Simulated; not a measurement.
System: Al vacancy in TiAl3 (I4/mmm) (neutral cell). The step: a nearby Al atom hops onto the vacant site; the atom moves 2.59 Å along (-0.48, 0.48, 0.00) of the unit cell; the moving atom starts with neighbours 2 Al at 2.71, Al at 2.76, 2 Al at 2.82, 2 Al at 2.92; 2 Ti at 2.87, 2 Ti at 2.91 Å and ends with 2 Al at 2.71, Al at 2.76, 2 Al at 2.82, 2 Al at 2.92; 2 Ti at 2.87, 2 Ti at 2.91 Å. A PBE band (plane-wave PAW, a 2×2×2 k-point mesh shifted by half a step, 72 host sites, 17 SCF runs with any check of the saddle's order, static, no finite-size correction) gives a forward barrier of 0.54 eV. The saddle point's order was not checked, and it lies on a symmetry element of the cell, where a band can be held. Forms of the defect that were not tried may lie lower. The start lies 0.24 eV above the lowest site run (PBE).

Single points at the band's start and saddle point can refine it. Rough cost of one point, in units of the band's mean SCF on the same machine:

| Level | Cost of one point |
|---|---|
| PBE, a 3×3×4 k-point mesh shifted by half a step | about 4 |
| r2SCAN at 500 eV, a 2×2×2 k-point mesh shifted by half a step | about 2 |

**Question.** Which of these move the barrier by more than 0.1 eV, and how far does each move it?

**Answer.** PBE, a 3×3×4 k-point mesh shifted by half a step: -0.03 eV; r2SCAN at 500 eV, a 2×2×2 k-point mesh shifted by half a step: +0.12 eV. Each functional is compared with PBE at the same k-points.

The program is an electronic-structure code.
